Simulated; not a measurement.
A periodic model of amorphous Al26O41 on silicon (001): the first 36 atoms (Si36) started as the crystal, and the film has two interfaces. The film was packed at random, melted and quenched on the CHGNet potential while the crystal's atoms were held, annealed with the faces free, and all was then relaxed with DFT. O atoms were pushed apart under 1.9 Å during the dynamics, to hinder bonds among them. The hot cell started wider than the set density and was brought back towards it in steps. It is the lowest in DFT energy of 4 quenches. It is a model cell: composition and starting density were chosen by hand. No dispersion term was used. The lateral cell is the crystal's; c was relaxed. The relaxation (PBE, scalar-relativistic without spin-orbit coupling (plane waves to 420 eV, PAW)) ran on a 2×2×1 Γ-centred mesh; on a 3×3×1 Γ-centred mesh force components of up to 0.05 eV/Å and stress components of up to 1.9 GPa stay. A PBE run seeded with moments lost them. It is one small, fast-quenched sample.

```xyz
103
Lattice="7.7356 0.0000 0.0000 0.0000 7.7356 0.0000 0.0000 0.0000 25.7434" Properties=species:S:1:pos:R:3 pbc="T T T"
Si     2.3087     2.3708     0.1223
Si     1.9736     6.2180     0.5266
Si     6.1590     2.2338     0.0226
Si     6.5623     6.1600     0.4012
Si     2.0458     0.5485     1.6422
Si     2.1654     4.1947     1.6460
Si     6.0436     0.4399     1.5531
Si     6.1407     4.1403     1.4990
Si     0.1570     0.5064     3.0336
Si     0.2479     4.2781     2.9893
Si     4.0773     0.4689     2.9142
Si     4.1672     4.3070     2.8884
Si     0.2113     2.4279     4.3989
Si     0.1938     6.2594     4.2964
Si     4.1334     2.4196     4.3122
Si     4.1167     6.2602     4.2633
Si     2.1755     2.4357     5.6944
Si     2.1534     6.3020     5.6081
Si     6.0353     2.5215     5.7321
Si     6.0210     6.3038     5.6804
Si     2.1609     0.4786     7.0244
Si     2.1245     4.4210     7.0102
Si     6.0744     0.5493     6.9663
Si     6.0249     4.4446     7.1510
Si     0.2053     0.5410     8.3983
Si     0.2752     4.4824     8.5089
Si     4.1547     0.5914     8.2734
Si     4.0068     4.4662     8.4049
Si     0.2780     2.4679     9.7580
Si     0.2516     6.4621     9.9427
Si     3.9268     2.4705     9.6705
Si     4.0377     6.4836     9.6715
Si     2.1468     2.0374    11.2016
Si     2.2226     7.3757    10.8954
Si     5.9217     2.7499    10.8369
Si     5.9015     5.9992    11.1005
Al     2.7398     4.1634    22.4360
Al     4.3220     6.4860    23.9916
Al     6.6326     4.1603    18.6129
Al     4.7198     0.7655    15.1970
Al     3.1597     4.6672    14.8796
Al     6.2286     5.4861    14.2668
Al     0.8684     5.9331    16.4202
Al     7.6840     1.7716    23.9485
Al     6.9177     2.4619    13.5532
Al     5.4624     3.1296    16.3623
Al     4.1735     1.9822    24.3994
Al     2.4723     2.1773    16.8694
Al     0.7937     0.0502    18.6173
Al     5.0523     5.6674    21.2562
Al     2.1089     1.7801    14.0067
Al     0.0595     0.4556    15.3372
Al     3.8685     3.3781    19.5988
Al     4.4539     6.1431    16.9512
Al     7.6848     4.1502    21.6716
Al     0.4320     0.9243    21.4272
Al     3.2063     0.0146    19.4735
Al     1.6076     4.6422    19.0425
Al     3.6066     6.9178    12.8225
Al     3.7775     1.0402    21.7919
Al     5.7461     0.9883    18.9214
Al     7.6293     6.1585    23.5294
O      2.1595     1.1226    18.4122
O      0.4320     6.1764    25.3957
O      0.3941     4.6980    17.6129
O      4.0302     5.3353    22.6875
O      2.2917     3.1892    15.2081
O      0.1420     0.1359    23.0405
O      2.7282     5.7639    16.3641
O      4.1919     1.8493    16.5129
O      4.4492     1.7422    20.0322
O      0.4450     1.2269    13.6865
O      7.2846     0.5228    19.8739
O      5.9888     6.1631    24.5302
O      7.5309     2.4506    22.1837
O      2.6267     4.1090    20.6453
O      3.6678     2.6530    22.7227
O      1.1337     4.8929    22.8292
O      5.4240     4.7108    17.3985
O      5.1782     6.8442    15.4949
O      4.3033     0.4126    23.4154
O      2.8229     3.5809    18.1709
O      3.0776     6.1927    25.0898
O      7.2300     4.0906    13.9217
O      0.1259     4.1047    19.9432
O      2.1466     0.7673    21.0752
O      1.8943     6.4420    19.1852
O      5.4978     6.4108    12.7471
O      7.6641     7.3991    17.1853
O      6.2811     2.4516    18.0249
O      2.8629     5.5474    13.4906
O      4.3543     7.2197    20.8540
O      1.3995     2.5524    24.4564
O      4.9042     4.2502    15.0186
O      1.6947     0.9454    15.8048
O      5.2514     4.4614    19.9610
O      5.8545     1.9721    12.2792
O      4.6337     7.4044    18.2775
O      5.9375     4.3707    11.2008
O      3.6078     0.7255    13.8533
O      6.6382     5.5430    22.0530
O      7.7220     6.4108    14.9369
O      6.2994     1.7071    15.2318
```

Bonds are counted up to Si-Si 2.60 Å, Si-Al 2.55 Å, Si-O 2.12 Å, Al-Al 2.66 Å, Al-O 2.32 Å, O-O 1.58 Å. Two cations that share two anions don't count as bonded, nor two that share one unless they lie closer than Si-Si 2.38 Å, Si-Al 2.48 Å, Al-Al 2.59 Å. Bonds from atoms of the crystal to atoms of the film: 9 Si-O, 4 Si-Al.

At PBE the highest filled and lowest empty level of the cell lie 0.32 eV apart on a 3×3×1 Γ-centred mesh and 0.48 eV at the zone centre alone. Single points at the zone centre follow on the same geometry (r2SCAN at 500 eV). Shares are charges in the atoms' smoothed Voronoi cells, summed over 1 Å slices within the crystal's planes.

Question: What gap do r2SCAN give at the zone centre, and where do the two edge levels lie?

Answer: 
```json
[
 {"functional": "PBE", "gap at the zone centre (eV)": "0.48", "share of the highest filled level in the crystal's slices": "0.95", "share of the lowest empty level there": "0.86"},
 {"functional": "r2SCAN", "gap at the zone centre (eV)": "0.63", "share of the highest filled level in the crystal's slices": "0.94", "share of the lowest empty level there": "0.88"}
]
```
At r2SCAN the highest filled level lies in the crystal and the lowest empty one in the crystal. With both there, this is a gap of the thin crystal layer with its faces, not of the bulk crystal.
